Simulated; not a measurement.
The reference is SiSe$_{2}$ (space group Ibam, No. 72; a = 6.3014 Å, b = 9.3016 Å, c = 5.8556 Å; made of chains).

Structures relaxed with PBEsol, PAW, 420 eV (no SOC).

Base:

Simulated powder pattern, Cu Kα1, λ = 1.54056 Å (kinematic, ideal powder, no thermal factors, no anomalous dispersion; the 14 strongest lines at most, above 2 %, up to 2θ = 90°):

| 2θ (°) | I/Imax (%) | hkl |
|---|---|---|
| 16.98 | 28 | (110) |
| 28.28 | 100 | (121) |
| 28.30 | 12 | (200) |
| 30.51 | 15 | (002) |
| 33.68 | 10 | (211) |
| 38.69 | 7.7 | (040) |
| 42.10 | 19 | (202) |
| 48.62 | 12 | (240) |
| 50.05 | 15 | (042) |
| 50.09 | 9.5 | (321) |
| 52.86 | 17 | (123) |
| 54.63 | 8.0 | (312) |
| 58.49 | 6.0 | (242) |
| 63.78 | 9.4 | (161) |

Perturbation: a hydrostatic pressure of 10 GPa.

Problem. How do the reflections move or split?

Solution. 
Simulated powder pattern, Cu Kα1, λ = 1.54056 Å (kinematic, ideal powder, no thermal factors, no anomalous dispersion; the 14 strongest lines at most, above 2 %, up to 2θ = 90°):

```
2θ (°)  d (Å)  I/Imax (%)    hkl
------  -----  ----------  -----
19.66   4.511         6.0  (110)
32.05   2.790          18  (002)
32.15   2.782         100  (121)
32.58   2.746          17  (200)
39.50   2.280         4.2  (022)
45.86   1.977         5.2  (040)
46.35   1.957          26  (202)
57.05   1.613          12  (042)
57.19   1.609          19  (123)
57.38   1.604          12  (240)
57.86   1.592          18  (321)
67.26   1.391         6.6  (242)
76.15   1.249         5.7  (161)
76.87   1.239         7.9  (323)
```

The indices refer to the base's conventional cell; one index is shown for lines that coincide.

Load acts through the strain it causes; cell and atoms are relaxed under it. Whether these cells are dynamically stable was not tested. Competing high-pressure phases were not computed. No dispersion term is included in the PBEsol runs.
